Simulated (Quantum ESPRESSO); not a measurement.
A user runs Quantum ESPRESSO on NiGe₃ (Pm-3m, 4 atoms in the cell) and asks whether the run is sound. The aim is a self-consistent single point with DFT, LDA (PZ), plane waves, PSlibrary ultrasoft (LDA) pseudopotentials.

Cell that was meant: a = 4.0278 Å, b = 4.0278 Å, c = 4.0278 Å, α = 90.00°, β = 90.00°, γ = 90.00°.

Part of the input:

```fortran
/
&SYSTEM
   ibrav = 0
   nat = 3
   ntyp = 2
   ecutwfc = 50
   ecutrho = 300
```

Output, abridged:

```
     file Ni.pz-n-rrkjus_psl.1.0.0.UPF: wavefunction(s)  3D renormalized
     Message from routine setup:
   [... lines left out ...]
        k(    1) = (   0.0000000   0.0000000   0.0000000), wk =   0.0092593
        k(    2) = (   0.0000000   0.0000000   0.1666667), wk =   0.0185185
        k(    3) = (   0.0000000   0.0000000   0.3333333), wk =   0.0185185
   [... 37 lines left out ...]

     Dense  grid:    38641 G-vectors     FFT dimensions: (  45,  45,  45)

     Smooth grid:    21079 G-vectors     FFT dimensions: (  36,  36,  36)

     Initial potential from superposition of free atoms

     starting charge      17.9986, renormalised to      18.0000
     Self-consistent Calculation

     iteration #  1     ecut=    50.00 Ry     beta= 0.50

     total energy              =    -122.96731514 Ry
     estimated scf accuracy    <       1.36897587 Ry

     iteration #  2     ecut=    50.00 Ry     beta= 0.50

     total energy              =    -121.14880100 Ry
     estimated scf accuracy    <      40.00870546 Ry

     iteration #  3     ecut=    50.00 Ry     beta= 0.50

     total energy              =    -123.78279972 Ry
     estimated scf accuracy    <       0.14428065 Ry

   [... 8 blocks of this kind left out ...]

     iteration # 12     ecut=    50.00 Ry     beta= 0.50

     total energy              =    -123.78478652 Ry
     estimated scf accuracy    <       0.00000002 Ry

     iteration # 13     ecut=    50.00 Ry     beta= 0.50
     End of self-consistent calculation

     the Fermi energy is     5.0810 ev

!    total energy              =    -123.78478652 Ry
     estimated scf accuracy    <          6.7E-10 Ry
     smearing contrib. (-TS)   =      -0.00636564 Ry
     internal energy E=F+TS    =    -123.77842087 Ry

     convergence has been achieved in  13 iterations

     Forces acting on atoms (cartesian axes, Ry/au):

     atom    1 type  1   force =     0.00000000    0.00000000    0.00000000
   [... zero for the other atoms too ...]

     Total force =     0.000000     Total SCF correction =     0.000000

          total   stress  (Ry/bohr**3)                   (kbar)     P=     -176.69
  -0.00109062   0.00000000   0.00000000         -160.44        0.00        0.00
   0.00000000  -0.00109062   0.00000000            0.00     -160.44        0.00
   0.00000000   0.00000000  -0.00142202            0.00        0.00     -209.19

   JOB DONE.
```

Problem. Is this run sound? If not, what is wrong?

Solution. The run is not sound. The fault is an atom count that does not match the list of atoms. The program trusts the stated count: too many runs off the end of the list, too few drops the atoms past the count, here the third Ge, with only a warning that its line was ignored. To fix it, make the count match the list. The run converged in 13 iterations without an error; against the sound input the pressure goes from -6.47 to -17.67 GPa. The full log also holds: “Warning: card GE    3.8057666855    3.8057666855    0.0000000000 ignored”.

The sound input it was made from differs as follows (other fixes are possible):
```diff
-   nat = 3
+   nat = 4
```

With that input, the run converged in 15 iterations: free energy E − TS -1846.5360 eV; Fermi level (on the code's own zero) 8.76 eV; pressure -6.47 GPa (DFT, LDA (PZ), plane waves, PSlibrary ultrasoft (LDA) pseudopotentials).

On the sound input: the starting cell comes from a database of computed structures (which also holds hypothetical and non-ambient phases and stackings), without a prior relaxation at this level. Spin polarisation is off. With a pressure of about -6 GPa the cell is away from its equilibrium volume at this level.
